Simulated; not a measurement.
Response to strain in SnO2

Consider SnO$_{2}$ in the rutile structure (space group P4_2/mnm, No. 136; a = 4.828 Å, c = 3.238 Å). Axes: x, y, z lie along a, b, c of the conventional cell.

Strains are applied to the cell and any free atomic positions relax; under stress the whole cell relaxes.

Levels (PAW): PBE (420 eV, without spin-orbit coupling); r2SCAN (500 eV, no spin-orbit coupling).

The base cell above is that of PBE; each level relaxes its own structures.

Notes on the quantities. energy relative to the base: free energy F.

| case | energy relative to the base, PBE | energy relative to the base, r2SCAN |
|---|---|---|
| isotropic strain +4.99 % | +126 meV/atom | +148 meV/atom |
| uniaxial strain ε_xx = +0.97 % | +0.8 meV/atom | +0.9 meV/atom |
| uniaxial strain ε_yy = −0.26 % | +0.1 meV/atom | +0.1 meV/atom |
| uniaxial strain ε_yy = +3.60 % | +10 meV/atom | +12 meV/atom |
| strain tensor (xx, yy, zz, yz, xz, xy) = (−0.57, +0.17, +0.14, +0.11, −1.03, +0.41) % | +2.1 meV/atom | +2.3 meV/atom |
| strain tensor (xx, yy, zz, yz, xz, xy) = (+1.28, −0.57, −0.89, +1.22, −0.73, +0.69) % | +5.4 meV/atom | +6.0 meV/atom |
| tensor shear ε_xy = +0.89 % | +2.2 meV/atom | +2.4 meV/atom |
| uniaxial stress, 5 GPa compression along z | +3.3 meV/atom | +2.7 meV/atom |

The two levels differ by at most about 22 meV/atom. They put the cases in the same order.

Beyond what the load breaks, stability against distortions was not tested. All final runs are without spin polarisation.
